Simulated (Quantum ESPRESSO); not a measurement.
Output of a Quantum ESPRESSO run (abridged):

```
     G-vector sticks info
     --------------------
     sticks:   dense  smooth     PW     G-vecs:    dense   smooth      PW
     Sum        1585     805    253                41703    14841    2685

     bravais-lattice index     =            2
     lattice parameter (alat)  =      12.0149  a.u.
     unit-cell volume          =     433.6093 (a.u.)^3
     number of atoms/cell      =            4
     number of atomic types    =            2
     number of electrons       =        55.00
     number of Kohn-Sham states=           34
     kinetic-energy cutoff     =      40.0000  Ry
     charge density cutoff     =     320.0000  Ry
     scf convergence threshold =      1.0E-10
     mixing beta               =       0.7000
     number of iterations used =            8  plain     mixing
     Exchange-correlation= SLA  PW   PSX  PSC
                           (   1   4  10   8   0   0   0)

     crystal axes: (cart. coord. in units of alat)
               a(1) = (  -0.500000   0.000000   0.500000 )
               a(2) = (   0.000000   0.500000   0.500000 )
               a(3) = (  -0.500000   0.500000   0.000000 )

     reciprocal axes: (cart. coord. in units 2 pi/alat)
               b(1) = ( -1.000000 -1.000000  1.000000 )
               b(2) = (  1.000000  1.000000  1.000000 )
               b(3) = ( -1.000000  1.000000 -1.000000 )

     ./mg_pbesol_v1.4.uspp.F.UPF
     Pseudo is Ultrasoft, Zval = 10.0
     Using radial grid of  821 points,  7 beta functions with:
     Q(r) pseudized with  8 coefficients,  rinner =    1.200   1.200   1.200
                                                       1.200   1.200

     ./re_pbesol_v1.2.uspp.F.UPF
     Pseudo is Ultrasoft + core correction, Zval = 15.0
     Using radial grid of  981 points,  8 beta functions with:
     Q(r) pseudized with  8 coefficients,  rinner =    1.150   1.150   1.150
                                                       1.150   1.150   1.150
                                                       1.150

     atomic species   valence    mass     pseudopotential
     Mg               10.00    24.30500     Mg( 1.00)
     Re               15.00   186.20700     Re( 1.00)

     48 Sym. Ops., with inversion, found

   Cartesian axes

     site n.     atom                  positions (alat units)
         1        Mg     tau(   1) = (   0.0000000   0.0000000   0.0000000  )
         2        Re     tau(   2) = (  -0.2500000   0.2500000   0.2500000  )
         3        Re     tau(   3) = (  -0.7500000   0.7500000   0.7500000  )
         4        Re     tau(   4) = (  -0.5000000   0.5000000   0.5000000  )

     number of k points=    85  Marzari-Vanderbilt smearing, width (Ry)=  0.0037
                       cart. coord. in units 2pi/alat
        k(    1) = (  -0.0555556   0.0555556   0.0555556), wk =   0.0054870
        k(    2) = (  -0.1666667   0.1666667  -0.0555556), wk =   0.0164609
        k(    3) = (  -0.2777778   0.2777778  -0.1666667), wk =   0.0164609
   [... 82 lines left out ...]

     Dense  grid:    41703 G-vectors     FFT dimensions: (  50,  50,  50)

     Smooth grid:    14841 G-vectors     FFT dimensions: (  36,  36,  36)

     Initial potential from superposition of free atoms

     starting charge      53.1996, renormalised to      55.0000

     negative rho (up, down):  4.174E-01 0.000E+00

     Self-consistent Calculation

     iteration #  1     ecut=    40.00 Ry     beta= 0.70
     Davidson diagonalization with overlap
     ethr =  1.00E-02,  avg # of iterations =  2.0

     negative rho (up, down):  4.300E-01 0.000E+00

     total energy              =    -695.86914996 Ry
     estimated scf accuracy    <       0.86204470 Ry

     iteration #  2     ecut=    40.00 Ry     beta= 0.70
     Davidson diagonalization with overlap
     ethr =  1.57E-03,  avg # of iterations =  2.3

     negative rho (up, down):  4.248E-01 0.000E+00

     total energy              =    -695.67808050 Ry
     estimated scf accuracy    <       1.27849556 Ry

     iteration #  3     ecut=    40.00 Ry     beta= 0.70
     Davidson diagonalization with overlap
     ethr =  1.57E-03,  avg # of iterations =  2.5

     negative rho (up, down):  4.193E-01 0.000E+00

     total energy              =    -695.91150228 Ry
     estimated scf accuracy    <       2.22948090 Ry

   [... 7 blocks of this kind left out ...]

     iteration # 11     ecut=    40.00 Ry     beta= 0.70
     Davidson diagonalization with overlap
     ethr =  3.60E-12,  avg # of iterations =  4.3

     negative rho (up, down):  4.223E-01 0.000E+00

     total energy              =    -696.12645245 Ry
     estimated scf accuracy    <          3.8E-10 Ry

     iteration # 12     ecut=    40.00 Ry     beta= 0.70
     Davidson diagonalization with overlap
     ethr =  6.90E-13,  avg # of iterations =  1.8

     negative rho (up, down):  4.223E-01 0.000E+00

     End of self-consistent calculation

          k =-0.0556 0.0556 0.0556 (  1859 PWs)   bands (ev):

   -62.2511 -61.4396 -61.4277 -55.7074 -24.0378 -24.0378 -24.0372 -23.2924
   -23.2924 -23.2914 -23.1291 -23.1280 -23.1280 -22.6741 -22.6733 -22.6733
     9.4096  13.8290  13.8290  14.9764  15.0567  15.0567  15.7700  15.7700
    15.7908  19.4575  19.5049  19.5049  19.8070  19.8070  20.7282  20.7282
    24.1684  24.8226

          k =-0.1667 0.1667-0.0556 (  1859 PWs)   bands (ev):

   -62.2507 -61.4394 -61.4283 -55.7074 -24.0449 -24.0410 -24.0373 -23.2877
   -23.2847 -23.2784 -23.1411 -23.1330 -23.1240 -22.6773 -22.6734 -22.6730
     9.6581  13.8916  13.9256  14.7622  15.0596  15.1915  15.6841  15.7718
    15.9244  19.0255  19.1357  19.1947  19.7088  19.8094  20.6869  20.7975
    24.0150  24.5626

   [... 83 blocks of this kind left out ...]

     the Fermi energy is    18.4545 ev

!    total energy              =    -696.12645245 Ry
     estimated scf accuracy    <          2.8E-11 Ry
     smearing contrib. (-TS)   =      -0.00005457 Ry
     internal energy E=F+TS    =    -696.12639788 Ry

     The total energy is F=E-TS. E is the sum of the following terms:
     one-electron contribution =    -166.32350979 Ry
     hartree contribution      =     106.93714239 Ry
     xc contribution           =    -172.85936120 Ry
     ewald contribution        =    -463.88066928 Ry

     convergence has been achieved in  12 iterations

     negative rho (up, down):  4.223E-01 0.000E+00

     Forces acting on atoms (cartesian axes, Ry/au):

     atom    1 type  1   force =     0.00000000    0.00000000   -0.00000000
   [... zero for the other atoms too ...]

     Total force =     0.000000     Total SCF correction =     0.000000

     negative rho (up, down):  4.223E-01 0.000E+00
          total   stress  (Ry/bohr**3)                   (kbar)     P=     -214.38
  -0.00145729   0.00000000   0.00000000         -214.38        0.00        0.00
   0.00000000  -0.00145729   0.00000000            0.00     -214.38        0.00
   0.00000000   0.00000000  -0.00145729            0.00        0.00     -214.38

   JOB DONE.
```

Reconstruct the input of this run.

Other spellings and defaults could give the same log, and not every line can be read from it. The input that was run (DFT, PBEsol, plane waves, GBRV 1.5 ultrasoft (PBESOL) pseudopotentials):

```fortran
&CONTROL
  calculation = 'scf'
  prefix = 'MgRe3'
  outdir = './tmp/'
  pseudo_dir = './'
  tprnfor = .true.
  tstress = .true.
/
&SYSTEM
  ibrav = 2
  A = 6.358002000
  nat = 4
  ntyp = 2
  ecutwfc = 40
  ecutrho = 320
  occupations = 'smearing'
  smearing = 'marzari-vanderbilt'
  degauss = 0.0036749
/
&ELECTRONS
  conv_thr = 1.0d-10
/
ATOMIC_SPECIES
Mg    24.3050  mg_pbesol_v1.4.uspp.F.UPF
Re   186.2070  re_pbesol_v1.2.uspp.F.UPF
ATOMIC_POSITIONS {alat}
Mg    0.000000000    0.000000000    0.000000000
Re   -0.250000000    0.250000000    0.250000000
Re   -0.750000000    0.750000000    0.750000000
Re   -0.500000000    0.500000000    0.500000000
K_POINTS {automatic}
9 9 9  1 1 1
```

The starting cell comes from a database of computed structures (which also holds hypothetical and non-ambient phases and stackings), without a prior relaxation at this level. Its lattice was rescaled by a random factor within 2.5 % of one. Spin polarisation is off. With a pressure of about -21 GPa the cell is away from its equilibrium volume at this level.
